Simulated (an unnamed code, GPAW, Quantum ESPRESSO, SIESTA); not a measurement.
# WS₂ (P-6m2, 3 atoms in the cell) computed with different codes at matched settings

Self-consistent single point on a single layer with vacuum along c. The pressures are averaged over the whole cell, vacuum included, so they depend on its height and aren't those of bulk WS₂.

```
CELL_PARAMETERS angstrom
      3.15391     0.00000     0.00000
     -1.57696     2.73137     0.00000
      0.00000     0.00000    16.79294
ATOMIC_POSITIONS crystal
  W  0.00000 0.00000 0.00000
  S  0.33333 0.66667 0.90800
  S  0.33333 0.66667 0.09200
```

Shared settings, as the unnamed code writes them: kpoints.mp_grid.grid = 6 6 1; scf.occupations.method = fixed. Potentials and cutoffs stand in the table.

```
code                                                                                                                                   model  pressure (GPa)  largest force (eV/Å)  gap on the mesh (eV)       cutoff
----------------  --------------------------------------------------------------------------------------------------------------------------  --------------  --------------------  --------------------  -----------
SIESTA            LDA PW92+U, numerical atomic orbitals TZP, PseudoDojo LDA standard norm-conserving potentials (rewritten from UPF to PSML)           -0.58                 0.205                 1.774  grid 350 Ry
unnamed                                                                                                LDA (PW92)+U, PAW files made with PBE           -0.40                 0.126                 1.654      default
GPAW                                                                         LDA (Perdew-Wang 92)+U, GPAW PAW datasets LDA (gpaw-data 1.0.1)           -0.04                 0.246                 1.673       550 eV
Quantum ESPRESSO                                                    LDA (PW92)+U, PseudoDojo standard norm-conserving (LDA) pseudopotentials           -0.50                 0.092                 1.649        70 Ry
```

Hubbard term: [{species: W, l: d, u_eff: 4.0}] eV.

Gaps are read on the mesh.

On the unnamed code's run: spin-orbit coupling is off. Spin polarisation is off. The U value is a test value, and with U on an open shell several self-consistent states can exist.

The spread over the programs that give each value: pressure within 0.54 GPa; largest force within 0.154 eV/Å; gap on the mesh within 0.125 eV.

SIESTA uses small atom-centred bases, whose incompleteness enters pressures, forces and empty levels differently from a plane-wave cutoff. The unnamed code's pressure is given at a fixed set of plane waves, as the other plane-wave codes print theirs. The same U acts on different projectors in each program, which moves gaps, moments and pressures. In the force vectors, GPAW (by 0.120) lies more than 0.08 eV/Å from the median of the plane-wave programs.

The starting cell comes from a database of computed structures (which also holds hypothetical and non-ambient phases and stackings), without a prior relaxation at this level. Its lattice was rescaled by a random factor within 2.5 % of one.

Keys are those of the unnamed code.
